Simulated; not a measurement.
Band offset of ZnSe/ZnTe (001) on ZnSe by the potential line-up, from a (001) superlattice of 6 double layers of ZnSe and 6 of ZnTe (both in the zinc blende type), in-plane lattice that of ZnSe; the cell holds Zn12Se6Te6. Offsets are the edge of ZnTe less that of ZnSe.

Methods: PBE (plane waves to 420 eV, PAW); HSE06 (plane waves to 420 eV, PAW). Geometries and values that name no level are of the first. No spin–orbit coupling; with elements this heavy it can move edges by tenths of an eV. Its k-point mesh 6×6×1, Fermi–Dirac width 0.01 eV. HSE06 ran on meshes of its own (5×5×4, 5×5×3); its edges and gaps are taken over the mesh and over extra points off it, mostly where PBE has its edges.

```
quantity (eV)                                         ZnSe   ZnTe
---------------------------------------------------  -----  -----
valence edge over the bulk's mean potential (HSE06)  0.737  0.939
conduction edge over the same (HSE06)                2.991  3.008
```

In the superlattice the mean electrostatic potential energy in ZnTe lies +0.850 eV against that in ZnSe (PBE).

### Question
Work out the offsets and the type of alignment.

### Answer
Valence: 0.939 − (0.737) + (+0.850) = +1.05 eV. Conduction: 3.008 − (2.991) + (+0.850) = +0.87 eV. The junction is type II (staggered).
